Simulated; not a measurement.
Competing configurations of interstitial C in bcc Mo, charge 0, each relaxed. Neighbours of the defect centre in Å:

A. started at octahedral site: Mo 1.94, Mo 1.94, Mo 2.19, Mo 2.19, Mo 2.19, Mo 2.19
B. started at void with 4Mo nearest: Mo 1.99, Mo 1.99, Mo 1.99, Mo 1.99

The numbers are results of PBE, PAW (plane waves to 420 eV), not measurements. Cell and caveats: 54-site cell; 4×4×4 shifted k-points; finite-size errors of tenths of an eV; the relaxation kept the symmetry of the starting site.

A is the lowest of those found; B lies 1.24 eV above it.
